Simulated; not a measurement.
**TiN under a change: biaxial strain −2.42 %, plane normal [001], relaxed out of plane**

The reference is TiN in the rock salt structure (space group Fm-3m, No. 225; a = 4.247 Å; relaxed with 0.1 eV smearing). Axes: x, y, z lie along the cube axes.

It is then changed as follows: compressive biaxial strain of 2.42 % in the plane normal to [001], as in epitaxy on a mismatched substrate; the out-of-plane cell vector and the atoms relax.

Calculations: Kohn–Sham DFT with the PBE functional, run with PAW and 420 eV plane waves, scalar-relativistic without spin-orbit coupling, earlier PAW set. k-mesh 23×23×23 (Γ-centred); smearing 0.1 eV (Fermi–Dirac).

| quantity | base | changed | shift |
|---|---|---|---|
| space group | Fm-3m (No. 225) | I4/mmm (No. 139) | – |
| shortest interatomic distance | 2.124 Å | 2.072 Å | -0.0514 Å |
| energy relative to the base (free energy F) | 0 meV/atom | +25 meV/atom | +25 meV/atom |
| band gap | zero | zero | – |
| out-of-plane strain | – | +1.10 % | – |
| ratio −ε⊥/ε∥ | – | 0.45 | – |

No phonon test of stability was made. All final runs are without spin polarisation. An odd electron count without spin: TiN.
